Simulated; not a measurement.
ZnO under a change: x(S) = 0.333, 12 atoms, P3m1

Start from ZnO in the wurtzite structure (space group P6_3mc, No. 186; a = 3.280 Å, c = 5.294 Å).

The other end (x = 1) is ZnS in the wurtzite structure (space group P6_3mc, No. 186): 20.19 Å³/atom, gap 2.07 eV.

Perturbation: a fraction x = 0.333 of the O sites is given to S, ordered as whole S layers stacked along c in a cell of 12 atoms (starting symmetry P3m1) and fully relaxed.

The values are results of PBE, scalar-relativistic without spin-orbit coupling, earlier PAW set, not measurements. Γ-centred 11×11×2 mesh, Fermi–Dirac width 0.05 eV, for the changed cell.

```csv
quantity,base,changed,shift
volume per atom,12.33 Å³,14.71 Å³,+2.38 Å³
density,5.48 g/cm³,4.90 g/cm³,-0.58 g/cm³
band gap,0.74 eV,zero,–
mixing energy (to 0.01 eV only: unlike meshes or grids),–,+0.11 eV/atom,–
mean first-shell distances,–,"O–Zn 2.057 Å (shortest in end compound 1.999 Å), S–Zn 2.278 Å (shortest in end compound 2.357 Å)",–
```

Each cell is one ordered arrangement of few atoms, which overstates ordering effects compared with a random alloy. No phonon test of stability was made. The final runs are not spin-polarised. A zero or small gap of Zn3SO2 can be the functional's error rather than a property of the material.
